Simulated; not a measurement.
# (BeTe)15/(ZnSe)3 zinc blende (001) superlattice on BeTe

A (001) superlattice of 15 double layers of BeTe and 3 of ZnSe (both in the zinc blende type), in-plane lattice that of BeTe; the cell holds Be15Te15Zn3Se3; its two interfaces are unlike, and offsets are their mean.

Calculation: PBE (plane waves to 420 eV, PAW). Spin–orbit coupling is left out; with elements this heavy it can move edges by tenths of an eV. Its k-point mesh 6×6×1, Fermi–Dirac width 0.01 eV.

The period is 51.18 Å. The in-plane lattice vector is 4.005 Å. The strain of bulk ZnSe held on this lattice, in plane and along the normal comes out as -1.20 %, then +1.34 %. The PBE gap of the superlattice over the mesh and listed points off it comes out as 1.62 eV.

```yaml
crystal:
  lattice:
    - [4.00514, 0.00000, 0.00000]
    - [0.00000, 4.00514, 0.00000]
    - [0.00000, 0.00000, 51.18163]
  atoms:
    - { symbol: Be, position: [0.00000, 0.00000, 0.99940] }
    - { symbol: Te, position: [0.50000, 0.00000, 0.02712] }
    - { symbol: Be, position: [0.50000, 0.50000, 0.05471] }
    - { symbol: Te, position: [0.00000, 0.50000, 0.08237] }
    - { symbol: Be, position: [0.00000, 0.00000, 0.11002] }
    - { symbol: Te, position: [0.50000, 0.00000, 0.13767] }
    - { symbol: Be, position: [0.50000, 0.50000, 0.16533] }
    - { symbol: Te, position: [0.00000, 0.50000, 0.19299] }
    - { symbol: Be, position: [0.00000, 0.00000, 0.22064] }
    - { symbol: Te, position: [0.50000, 0.00000, 0.24830] }
    - { symbol: Be, position: [0.50000, 0.50000, 0.27596] }
    - { symbol: Te, position: [0.00000, 0.50000, 0.30361] }
    - { symbol: Be, position: [0.00000, 0.00000, 0.33127] }
    - { symbol: Te, position: [0.50000, 0.00000, 0.35893] }
    - { symbol: Be, position: [0.50000, 0.50000, 0.38658] }
    - { symbol: Te, position: [0.00000, 0.50000, 0.41423] }
    - { symbol: Be, position: [0.00000, 0.00000, 0.44189] }
    - { symbol: Te, position: [0.50000, 0.00000, 0.46954] }
    - { symbol: Be, position: [0.50000, 0.50000, 0.49719] }
    - { symbol: Te, position: [0.00000, 0.50000, 0.52484] }
    - { symbol: Be, position: [0.00000, 0.00000, 0.55250] }
    - { symbol: Te, position: [0.50000, 0.00000, 0.58014] }
    - { symbol: Be, position: [0.50000, 0.50000, 0.60779] }
    - { symbol: Te, position: [0.00000, 0.50000, 0.63544] }
    - { symbol: Be, position: [0.00000, 0.00000, 0.66309] }
    - { symbol: Te, position: [0.50000, 0.00000, 0.69073] }
    - { symbol: Be, position: [0.50000, 0.50000, 0.71838] }
    - { symbol: Te, position: [0.00000, 0.50000, 0.74603] }
    - { symbol: Be, position: [0.00000, 0.00000, 0.77377] }
    - { symbol: Te, position: [0.50000, 0.00000, 0.80103] }
    - { symbol: Zn, position: [0.50000, 0.50000, 0.83406] }
    - { symbol: Se, position: [0.00000, 0.50000, 0.86245] }
    - { symbol: Zn, position: [0.00000, 0.00000, 0.89089] }
    - { symbol: Se, position: [0.50000, 0.00000, 0.91927] }
    - { symbol: Zn, position: [0.50000, 0.50000, 0.94763] }
    - { symbol: Se, position: [0.00000, 0.50000, 0.97634] }
```
